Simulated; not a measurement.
The reference is CuI in the zinc blende structure (space group F-43m, No. 216; a = 6.023 Å).

The other end (x = 1) is AgI in the zinc blende structure (space group F-43m, No. 216): 35.55 Å³/atom, gap 1.82 eV.

The values are results of r2SCAN, without spin-orbit coupling, not measurements.

Ag replaces a fraction x of Cu; each row is one arrangement (x, atoms in the cell, starting space group or random), fully relaxed.

One change was made to it. Results:

The band gap drops by 0.17 eV (1.67 eV → 1.50 eV); the volume per atom goes up by 1.87 Å³, from 27.31 Å³ to 29.18 Å³; the mean first-shell distances is Cu–I 2.615 Å (end compound 2.608 Å), Ag–I 2.834 Å (end compound 2.848 Å).

### Question
Which change produced these results?
A) x(Ag) = 0.5, 4 atoms, P-4m2
B) x(Ag) = 0.75, 8 atoms, P-4m2
C) x(Ag) = 0.25, 8 atoms, P-4m2

### Answer
C, x(Ag) = 0.25, 8 atoms, P-4m2. For comparison, the mean first-shell distances in the other runs: x(Ag) = 0.5, 4 atoms, P-4m2 gives Cu–I 2.625 Å (end compound 2.608 Å), Ag–I 2.836 Å (end compound 2.848 Å); x(Ag) = 0.75, 8 atoms, P-4m2 gives Cu–I 2.642 Å (end compound 2.608 Å), Ag–I 2.839 Å (end compound 2.848 Å).

Each cell is one ordered arrangement of few atoms, which overstates ordering effects compared with a random alloy. Spin-orbit coupling, missing from the scalar runs, can matter with I. Whether these cells are dynamically stable was not tested. All final runs are without spin polarisation.
